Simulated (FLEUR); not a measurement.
The end of a FLEUR log for Cs (Im-3m, 1 atom in the cell) (DFT, PBE, all-electron FLAPW (FLEUR), scalar-relativistic valence):

```
      Welcome to FLEUR        (www.flapw.de)
      MaX-Release 8.1          (www.max-centre.eu)

 ========== k-point set info ==========
 Selected k-point list: default-1
 k-point list type: mesh
 2 x 2 x 2
 Number of k points: 3

 ------------Calculation Setup---------------------------
 Number of basis functions:          804
 Instability in determination of fermi-level,
 doubled temperature broading to continue
 Instability in determination of fermi-level,
 doubled temperature broading to continue
 Instability in determination of fermi-level,
 doubled temperature broading to continue
 Instability in determination of fermi-level,
 doubled temperature broading to continue
 Instability in determination of fermi-level,
 doubled temperature broading to continue
 Instability in determination of fermi-level,
 doubled temperature broading to continue
 Instability in determination of fermi-level,
 doubled temperature broading to continue
 Instability in determination of fermi-level,
 doubled temperature broading to continue
 Instability in determination of fermi-level,
 doubled temperature broading to continue
 Instability in determination of fermi-level,
 doubled temperature broading to continue
 Instability in determination of fermi-level,
 doubled temperature broading to continue
 Instability in determination of fermi-level,
 doubled temperature broading to continue
 Instability in determination of fermi-level,
 doubled temperature broading to continue
 Instability in determination of fermi-level,
 doubled temperature broading to continue
 Instability in determination of fermi-level,
 doubled temperature broading to continue
 Instability in determination of fermi-level,
 doubled temperature broading to continue
 Instability in determination of fermi-level,
 doubled temperature broading to continue
 Instability in determination of fermi-level,
 doubled temperature broading to continue
 Instability in determination of fermi-level,
 doubled temperature broading to continue
 Instability in determination of fermi-level,
 doubled temperature broading to continue
 Instability in determination of fermi-level,
 doubled temperature broading to continue
**************FLEUR-Error*****************
Error message: Determination of fermi-level did not converge
Error occurred in subroutine: ef_newton
Hint: change temp. broad., set gauss = T, or use finer k mesh
Error from PE:0/1
 Last known location:
```

Main settings of its input:

Kmax: 3.8 1/bohr
GmaxXC: 11.4 1/bohr
xcFunctional: pbe
jspins: 1
l_soc: F
mode: hist
fermiSmearingEnergy: 0.00183747 Htr
mesh (inpgen div1-3): 2 2 2
inpgen gamma flag: true
Gmax: 11.4 1/bohr
numbands: 0
maxIterBroyd: 15

Problem. What can be behind this stop?

Solution. The search for the Fermi level failed, not the mixing of the density. The likely cause is the 2 x 2 x 2 mesh (3 k-points), which is very coarse for a metal such as Cs and leaves few levels near the Fermi level. The code had already doubled the broadening again and again without success. The first thing to try is a finer k-mesh, one of the remedies that the log's hint names. More SCF iterations wouldn't address this stop.

The starting cell comes from a database of computed structures (which also holds hypothetical and non-ambient phases and stackings), without a prior relaxation at this level. Its lattice was rescaled by a random factor within 2.5 % of one. Values depend on the basis (sphere radii, cutoffs, local orbitals), which need not be converged.
